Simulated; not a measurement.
The starting structures come from a database of crystals and need not be the phases stable at ambient conditions.

By PBEsol, the system below comes out a metal.

Data:

```xyz
8
Lattice="5.1186 0.0000 0.0000 -2.5593 4.4329 0.0000 0.0000 0.0000 4.1155" Properties=species:S:1:pos:R:3 pbc="T T T"
Ta     2.5593     1.4776     3.0866
Ta     0.0000     2.9552     1.0289
Co     1.3481     3.7336     3.0866
Co     1.2112     0.6993     1.0289
Co     2.5593     3.0343     1.0289
Co     0.0000     1.3986     3.0866
Co    -1.3481     3.7336     3.0866
Co     3.9074     0.6993     1.0289
```

Space group of this cell: P6_3/mmc. The cell is taken as given; by PBEsol its mean pressure is -2.8 GPa.

The current flows along the normal of the first two printed cell vectors, the (001) plane of the conventional cell. The run is without spin polarisation, so any magnetism of the cobalt is left out, and without spin-orbit coupling; the value is a mean over 0.1 eV about the Fermi level.

### Question
Estimate the ballistic conductance per area that PBEsol returns for this system.

### Answer
0.93 × 10¹⁵ S/m² for both spins.
